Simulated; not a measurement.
Start of a relaxation of WSe2 on GaSe (WSe2 trigonal-prismatic (1H); layers strained to one cell):

```yaml
crystal:
  lattice:
    - [6.53141, 0.00000, 0.00000]
    - [-3.26571, 5.65637, 0.00000]
    - [0.00000, 0.00000, 29.36000]
  atoms:
    - { symbol: Se, position: [0.33333, 0.00000, 0.30654] }
    - { symbol: Se, position: [0.66667, 0.66667, 0.30654] }
    - { symbol: Se, position: [0.00000, 0.33333, 0.30654] }
    - { symbol: Ga, position: [0.33333, 0.33333, 0.34639] }
    - { symbol: Ga, position: [0.66667, 0.00000, 0.34639] }
    - { symbol: Ga, position: [0.00000, 0.66667, 0.34639] }
    - { symbol: Ga, position: [0.33333, 0.33333, 0.43018] }
    - { symbol: Ga, position: [0.66667, 0.00000, 0.43018] }
    - { symbol: Ga, position: [0.00000, 0.66667, 0.43018] }
    - { symbol: Se, position: [0.33333, 0.00000, 0.47003] }
    - { symbol: Se, position: [0.66667, 0.66667, 0.47003] }
    - { symbol: Se, position: [0.00000, 0.33333, 0.47003] }
    - { symbol: Se, position: [0.33333, 0.16667, 0.57902] }
    - { symbol: Se, position: [0.33333, 0.66667, 0.57902] }
    - { symbol: Se, position: [0.83333, 0.16667, 0.57902] }
    - { symbol: Se, position: [0.83333, 0.66667, 0.57902] }
    - { symbol: W, position: [0.16667, 0.33333, 0.63624] }
    - { symbol: W, position: [0.16667, 0.83333, 0.63624] }
    - { symbol: W, position: [0.66667, 0.33333, 0.63624] }
    - { symbol: W, position: [0.66667, 0.83333, 0.63624] }
    - { symbol: Se, position: [0.33333, 0.16667, 0.69346] }
    - { symbol: Se, position: [0.33333, 0.66667, 0.69346] }
    - { symbol: Se, position: [0.83333, 0.16667, 0.69346] }
    - { symbol: Se, position: [0.83333, 0.66667, 0.69346] }
```

Level of theory: PBE+D3(BJ) (plane waves to 420 eV, PAW). Spin–orbit coupling is left out. Its k-point mesh 6×6×1, Fermi–Dirac width 0.01 eV. A dipole correction is on.

Held fixed: the whole cell; free forces relaxed under 0.012 eV/Å.

### Question
What does it relax into, and how much energy is released?

### Answer
The energy falls by 0.050 eV, and the end has space group P3, which the start had and the run cannot lower; the largest move of an atom within the cell is 0.116 Å (Se22).

```yaml
crystal:
  lattice:
    - [6.53141, 0.00000, 0.00000]
    - [-3.26571, 5.65637, 0.00000]
    - [0.00000, 0.00000, 29.36000]
  atoms:
    - { symbol: Se, position: [0.33329, 0.99975, 0.30292] }
    - { symbol: Se, position: [0.66646, 0.66671, 0.30292] }
    - { symbol: Se, position: [0.00025, 0.33354, 0.30292] }
    - { symbol: Ga, position: [0.33338, 0.33302, 0.34312] }
    - { symbol: Ga, position: [0.66698, 0.00036, 0.34312] }
    - { symbol: Ga, position: [0.99964, 0.66662, 0.34312] }
    - { symbol: Ga, position: [0.33337, 0.33299, 0.42640] }
    - { symbol: Ga, position: [0.66701, 0.00037, 0.42640] }
    - { symbol: Ga, position: [0.99963, 0.66663, 0.42640] }
    - { symbol: Se, position: [0.33324, 0.99899, 0.46655] }
    - { symbol: Se, position: [0.66575, 0.66676, 0.46655] }
    - { symbol: Se, position: [0.00101, 0.33425, 0.46655] }
    - { symbol: Se, position: [0.33329, 0.16831, 0.58227] }
    - { symbol: Se, position: [0.33333, 0.66667, 0.58190] }
    - { symbol: Se, position: [0.83169, 0.16499, 0.58227] }
    - { symbol: Se, position: [0.83501, 0.66671, 0.58227] }
    - { symbol: W, position: [0.16592, 0.33368, 0.63974] }
    - { symbol: W, position: [0.16775, 0.83408, 0.63974] }
    - { symbol: W, position: [0.66667, 0.33333, 0.63981] }
    - { symbol: W, position: [0.66632, 0.83225, 0.63974] }
    - { symbol: Se, position: [0.33320, 0.16735, 0.69739] }
    - { symbol: Se, position: [0.33333, 0.66667, 0.69740] }
    - { symbol: Se, position: [0.83265, 0.16586, 0.69739] }
    - { symbol: Se, position: [0.83414, 0.66680, 0.69739] }
```
